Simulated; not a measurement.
Li₃Sb (Fm-3m, No. 225, 4 atoms in the cell; start mp-2074)

Level of theory: PBEsol (PAW).

Settings: plane-wave cutoff 500 eV, 10×10×10 k mesh, Fermi–Dirac smearing 0.05 eV, scalar-relativistic PAW data made under PBE.

Cell (relaxed at this level):

```xyz
4
Lattice="0.0000 3.2441 3.2441 3.2441 0.0000 3.2441 3.2441 3.2441 0.0000" Properties=species:S:1:pos:R:3 pbc="T T T"
Li     3.2441     3.2441     3.2441
Li     4.8661     4.8661     4.8661
Li     1.6220     1.6220     1.6220
Sb     0.0000     0.0000     0.0000
```

| Item | Result |
|---|---|
| band gap | 0.72 eV (on the SCF k mesh) |

Note: the relaxation could not lower the start's symmetry, so the cell can be a saddle point above a distorted one.

Spin–orbit coupling is not included; with these elements it can move the gap by several tenths of an eV or more.

Computed values are for the static lattice.

The result took roughly 23 core-seconds.

A start named mp-… is a Materials Project structure, which need not be a measured phase.
